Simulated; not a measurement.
Ta: stress against strain

Ta (bcc, Im-3m, 18.305 Å³/atom at rest, cube axes along x, y and z) under a strain ε along a cube axis (axis z), the other axes held. PBE in a plane-wave DFT program (PAW, default set), 420 eV, 28×28×28 Γ-centred mesh, Fermi-Dirac smearing 0.10 eV; ions are relaxed within the symmetry of each cell. Stress is positive for a compressed cell.

Here s stands for strain and y for stress zz.

| strain (%) | stress zz (GPa) |
|---|---|
| -3.00 | ? |
| -1.50 | 4.12 |
| -1.00 | 2.71 |
| -0.50 | 1.33 |
| 0.00 | 0.00 |
| 0.50 | -1.29 |
| 1.00 | -2.55 |
| 1.50 | -3.76 |

### Question
Using a straight line, estimate the missing y at s = -3.00 from the other rows, showing the fit.

### Answer
Means: s 0, y 0.080. About the means, the sum of products is -18.390 and the sum of squares of s is 7.0000; the slope is their ratio. Least squares gives y = 0.080 - 2.6271·s. Residuals (row less fit): 0.099, 0.003, -0.064, -0.080, -0.056, -0.003, 0.101; standard error 0.082 (degrees of freedom: 5). The slope gives the elastic constant C11 = 263 ± 3 GPa. At the withheld row, y = 0.080 - 2.6271 × (-3.0) = 7.961 GPa. The calculation gives 8.60 GPa, 0.639 GPa above the prediction (5.2 % of the range of y in the table). The row lies outside the fitted rows, so this is an extrapolation. From the scatter of the fitted rows alone, a prediction at this place has a standard error of 0.128 GPa, so the miss is 5.0 times that.

One order more, fitted to all 13 runs of the series, follows each within 0.01, so the miss is the next term of a smooth law. In a metal these values are sensitive to mesh and smearing; energies are taken to zero smearing, stresses follow the free energy. Rows are the converged runs of the series near zero and its far end; series whose fitted rows scatter by over a few per cent of the range, as at a crossing or softening among them, aren't shown in this form. Most that stay on the fit to the last digits aren't either.
